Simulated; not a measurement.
Consider this model of molten Si36N48. The frame is taken from the liquid, at a set temperature of 3300 K (mean kinetic temperature of the stretch 3272 K), run with the CHGNet potential and a short-range wall. N atoms were pushed apart under 1.9 Å during the dynamics, to hinder bonds among them. The volume is set by the preparation, not predicted. It is a model cell: composition and starting density were chosen by hand, and all elements were melted together. Levels lie close to the Fermi energy in this frame, and no moments were tried. The stretch lasted under a few ps.

```
CELL_PARAMETERS angstrom
      9.78794     0.00000     0.00000
      0.00000     9.78794     0.00000
      0.00000     0.00000     9.78794
ATOMIC_POSITIONS crystal
  Si 0.20124 0.56554 0.65470
  Si 0.98189 0.59535 0.92857
  Si 0.55370 0.02513 0.80260
  Si 0.31748 0.30616 0.83332
  Si 0.28956 0.87670 0.47147
  Si 0.04372 0.77844 0.65490
  Si 0.08458 0.07439 0.70926
  Si 0.50617 0.13354 0.09054
  Si 0.40366 0.73130 0.30195
  Si 0.46993 0.60449 0.05190
  Si 0.31206 0.14215 0.56517
  Si 0.53809 0.33986 0.61210
  Si 0.08464 0.91912 0.97003
  Si 0.65780 0.35281 0.79275
  Si 0.13087 0.30261 0.38664
  Si 0.05100 0.31285 0.92674
  Si 0.87089 0.41205 0.46564
  Si 0.26125 0.54072 0.32771
  Si 0.26167 0.13859 0.11982
  Si 0.36645 0.89701 0.96819
  Si 0.70999 0.57553 0.61716
  Si 0.62658 0.78913 0.48207
  Si 0.37114 0.73793 0.66384
  Si 0.85402 0.10482 0.87369
  Si 0.59008 0.14936 0.31117
  Si 0.79357 0.32799 0.06505
  Si 0.20131 0.64318 0.97465
  Si 0.87040 0.14407 0.19688
  Si 0.65720 0.61917 0.89811
  Si 0.82188 0.83519 0.11844
  Si 0.92559 0.67991 0.38208
  Si 0.95242 0.98640 0.43040
  Si 0.74866 0.03532 0.61390
  Si 0.98016 0.56088 0.20631
  Si 0.53236 0.92058 0.17059
  Si 0.71881 0.59570 0.22590
  N  0.70784 0.17352 0.12103
  N  0.47410 0.38297 0.79155
  N  0.72299 0.97481 0.77425
  N  0.71966 0.37712 0.57611
  N  0.78876 0.64696 0.47668
  N  0.23016 0.19677 0.69237
  N  0.75798 0.90445 0.49211
  N  0.92710 0.99603 0.25461
  N  0.19629 0.00963 0.53741
  N  0.51505 0.27340 0.41941
  N  0.83948 0.47221 0.27238
  N  0.93339 0.05866 0.58813
  N  0.00427 0.62501 0.75338
  N  0.01229 0.81135 0.48561
  N  0.18830 0.42842 0.82837
  N  0.00427 0.17168 0.82284
  N  0.52685 0.99369 0.95574
  N  0.32372 0.25996 0.43566
  N  0.24173 0.74002 0.33170
  N  0.15267 0.19142 0.23373
  N  0.46292 0.53039 0.53183
  N  0.90641 0.92512 0.97503
  N  0.95742 0.44242 0.04301
  N  0.65013 0.83740 0.14579
  N  0.84496 0.70381 0.20524
  N  0.40640 0.78884 0.11029
  N  0.31407 0.66054 0.80756
  N  0.05309 0.90692 0.77536
  N  0.61025 0.50640 0.09951
  N  0.77912 0.27711 0.87826
  N  0.08010 0.50269 0.33827
  N  0.56188 0.68908 0.62909
  N  0.36979 0.02143 0.21123
  N  0.71690 0.50253 0.77473
  N  0.22966 0.98808 0.02307
  N  0.39789 0.93583 0.74549
  N  0.33174 0.49899 0.50294
  N  0.07094 0.72106 0.06417
  N  0.96642 0.21002 0.05018
  N  0.81578 0.70709 0.94160
  N  0.47525 0.85369 0.41094
  N  0.30380 0.25140 0.98779
  N  0.57193 0.18547 0.69434
  N  0.00381 0.32487 0.49472
  N  0.30711 0.55154 0.15441
  N  0.57653 0.65345 0.31528
  N  0.49284 0.70003 0.90974
  N  0.23239 0.73470 0.57939
```

Method: PBE, scalar-relativistic without spin-orbit coupling (plane waves to 420 eV, PAW). Sampling: the zone centre alone; Fermi-Dirac width 0.1 eV; no spin polarisation. One k-point is coarse where levels lie close to the Fermi energy, as here: forces can move by some tenths of an eV/Å on a denser mesh.

Q: What static pressure (without the ions' kinetic part) does the frame have on this sampling and cutoff?

A: 2.85 GPa

Q: Which atoms bear the largest forces, and how large is the r.m.s. force component?

A: N60 (13.29 eV/Å along [0.92, -0.36, -0.13]), Si35 (11.90 eV/Å along [-0.88, 0.40, 0.27]), Si23 (11.02 eV/Å along [0.73, 0.31, 0.61]), Si30 (9.44 eV/Å along [-0.16, 0.64, -0.75]), N53 (8.95 eV/Å along [-0.36, 0.14, 0.92]), Si36 (7.81 eV/Å along [-0.92, -0.39, 0.02]), Si3 (7.53 eV/Å along [0.03, 0.05, -1.00]), N61 (7.22 eV/Å along [0.66, -0.45, 0.60]). The r.m.s. component is 2.65 eV/Å.
